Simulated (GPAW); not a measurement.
## Short convergence ladders for Ir (Fm-3m, 1 atom in the cell)

```yaml
crystal:
  lattice:
    - [0.00000, 1.91040, 1.91040]
    - [1.91040, 0.00000, 1.91040]
    - [1.91040, 1.91040, 0.00000]
  atoms:
    - { symbol: Ir, position: [0.00000, 0.00000, 0.00000] }
```

Base method: PBE, real-space grid, GPAW PAW datasets PBE (gpaw-data 1.0.1) (GPAW 25.7.0).

Base settings: mode = fd; h = 0.18 Å; xc = PBE; kpts = 7 7 7; mesh shift (steps) = 0 0 0; occupations.name = methfessel-paxton; occupations.width = 0.1 eV; occupations.order = 0; nbands = -5; symmetry.symmorphic = false.

Core times come from one kind of shared machine, to one figure; runs under 30 s give none.

**The k-point mesh**

Only quantities that move along the ladder and can be compared are tabulated.

| kpts | free energy less the last step's (meV/atom) |
|---|---|
| 3 3 3 | 1336.44 |
| 4 4 4 | -517.24 |
| 5 5 5 | 247.87 |
| 7 7 7 | -84.89 |
| 8 8 8 | 68.56 |
| 10 10 10 | -11.42 |
| 13 13 13 | 1.17 |
| 19 19 19 | 0.00 |

Coarsest kpts that holds the free energy within 5 meV/atom of the last step, with all finer ones: 13 13 13; the step before is off by 11 meV/atom.

**The k-point mesh at a smearing width of 0.3 eV**

In this ladder: occupations.width = 0.3 eV.

Only quantities that move along the ladder and can be compared are tabulated.

```csv
kpts,free energy less the last step's (meV/atom)
5 5 5,230.53
8 8 8,60.79
11 11 11,17.47
16 16 16,3.67
24 24 24,0.00
```

Coarsest kpts that holds the free energy within 5 meV/atom: not settled: the last two steps still differ by 3.7 meV/atom, over half the tolerance, so the ladder does not show it.

**The width of cold smearing**

In this ladder: kpts = 12 12 12; occupations.name = marzari-vanderbilt; occupations.order = default.

Narrow widths need finer meshes than wide ones, so the last steps can hold mesh noise.

Only quantities that move along the ladder and can be compared are tabulated; pressure and forces are left out, as mesh noise rules them at narrow widths.

```csv
occupations.width,free energy less the last step's (meV/atom),core time / last (rough)
1 eV,16.97,0.9
0.5 eV,13.25,0.8
0.3 eV,1.91,1
0.1 eV,0.00,1
```

Widest occupations.width that holds the free energy within 5 meV/atom of the last step, with all finer ones: 0.3 eV; the step before is off by 13 meV/atom.

On the base run: the starting cell has typed, rounded lattice constants, without a prior relaxation at this level. Its lattice was rescaled by up to half a per cent. Spin polarisation is off. Without a gap this mesh is coarse (it stands for a supercell whose shortest vector is 19 Å).

Left out of this page: 2 runs of the series outside the window shown, repeating another row's setting, or not comparable.
